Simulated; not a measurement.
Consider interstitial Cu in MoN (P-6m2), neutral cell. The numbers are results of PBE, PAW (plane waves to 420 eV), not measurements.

54-site cell at the relaxed PBE lattice, a 2×2×2 k-point mesh shifted by half a step along c, smearing 0.10 eV, spin-restricted, no finite-size correction. Static, classical nuclei. The host's phase is taken as given; its stability against other phases was not computed. Sites that were not tried may lie lower.

Barriers: single points on a 4×4×4 k-point mesh shifted by half a step along c at the bands' geometries (they differ from the bands' own by up to 0.18 eV, and are uncertain by about as much).

The step: a concerted move, in which N travels most. Atoms about the jump, Cartesian Å from the middle of the jump, before and after:

```tsv
atom	x0	y0	z0	x1	y1	z1
N1	0.00	-0.18	-0.83	0.00	0.18	0.83
Cu2	0.00	-0.18	1.27	0.00	-1.84	1.16
Mo3	0.00	1.73	-0.13	0.00	1.74	-0.33
Mo4	-1.66	-1.14	-0.13	-1.48	-0.74	-0.30
Mo5	1.66	-1.14	-0.13	1.48	-0.74	-0.30
N6	0.00	-0.18	-2.15	0.00	-0.16	-1.78
N7	-1.44	2.34	1.34	-1.46	2.31	1.31
N8	-2.90	-0.20	1.34	-2.86	-0.19	1.30
N9	-2.88	-0.15	-1.59	-2.93	-0.14	-1.66
N10	-1.47	2.30	-1.59	-1.49	2.35	-1.61
Mo11	0.00	1.59	2.78	0.00	1.33	2.55
Mo12	-2.89	1.48	-0.15	-2.93	1.55	-0.12
N13	1.44	2.34	1.34	1.46	2.32	1.30
N14	1.47	2.30	-1.59	1.48	2.33	-1.65
N15	-1.46	-2.69	1.34	-1.59	-2.83	1.60
Mo16	-1.52	-1.06	-3.08	-1.46	-1.02	-3.01
N17	-1.41	-2.70	-1.59	-1.44	-2.61	-1.53
Mo18	0.00	1.57	-3.08	0.00	1.47	-3.10
Mo19	-1.53	-1.07	2.78	-1.58	-1.09	2.82
N20	2.90	-0.20	1.34	2.86	-0.19	1.31
Mo21	0.00	-3.51	-0.15	-0.01	-3.65	-0.36
Mo22	2.88	1.48	-0.15	2.92	1.55	-0.12
N23	1.41	-2.70	-1.59	1.43	-2.61	-1.53
```

### Question
Give the saddle-point geometry and the barrier.

### Answer

| atom | x | y | z |
|---|---|---|---|
| N1 | -0.30 | 0.02 | 0.00 |
| Cu2 | 0.03 | -1.11 | 1.34 |
| Mo3 | -0.06 | 1.85 | -0.13 |
| Mo4 | -1.83 | -1.14 | -0.17 |
| Mo5 | 1.42 | -0.87 | -0.54 |
| N6 | 0.25 | -0.31 | -2.08 |
| N7 | -1.43 | 2.25 | 1.41 |
| N8 | -2.92 | -0.15 | 1.37 |
| N9 | -2.88 | -0.11 | -1.58 |
| N10 | -1.50 | 2.36 | -1.53 |
| Mo11 | 0.02 | 1.41 | 2.71 |
| Mo12 | -2.95 | 1.57 | -0.12 |
| N13 | 1.42 | 2.29 | 1.38 |
| N14 | 1.46 | 2.34 | -1.60 |
| N15 | -1.54 | -2.72 | 1.42 |
| Mo16 | -1.37 | -1.03 | -2.99 |
| N17 | -1.44 | -2.68 | -1.62 |
| Mo18 | 0.08 | 1.45 | -3.02 |
| Mo19 | -1.65 | -1.10 | 2.87 |
| N20 | 2.88 | -0.15 | 1.31 |
| Mo21 | -0.05 | -3.47 | -0.23 |
| Mo22 | 2.87 | 1.53 | -0.18 |
| N23 | 1.41 | -2.67 | -1.63 |
It lies 3.01 eV above the start and 1.93 eV above the end. The saddle point's order was not checked. Symmetry-equivalent saddle points exist between the same ends.
